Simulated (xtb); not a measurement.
xtb 6.7.1, GFN2-xTB: Mn(fmdH)(nacnac)(NH3)2, charge 0, multiplicity 6, 37 atoms. The geometry is a generated start, not checked to be a minimum at this level.

```
Property                   Value
-----------------  -------------
run flags                 --grad
method                  GFN2-xTB
--acc                1 (default)
--etemp (K)        300 (default)
basis functions               88
valence electrons             91
```

Charge 0 and multiplicity 6 are set for this test and not shown to be the ground state. GFN-xTB has no spin term: --uhf 5 sets the occupations alone.

One run each on 1 thread. Values of broydamp tried: 0.02, 0.05, 0.1, 0.2, 0.4 (default), 0.6, 0.8, 1.

Question: Predict the course of the SCC iterations along this series.

Answer: Fewest SCC iterations, within one of each other: 0.2 with 17, 0.4 (default) with 16, 0.6 with 16, 0.8 with 16. The count rises to 33 at 0.02. All converge to one solution.

```tsv
broydamp	SCC iterations	end
0.02	33	same solution
0.05	24	same solution
0.1	18	same solution
0.2	17	same solution
0.4 (default)	16	same solution
0.6	16	same solution
0.8	16	same solution
1	18	same solution
```
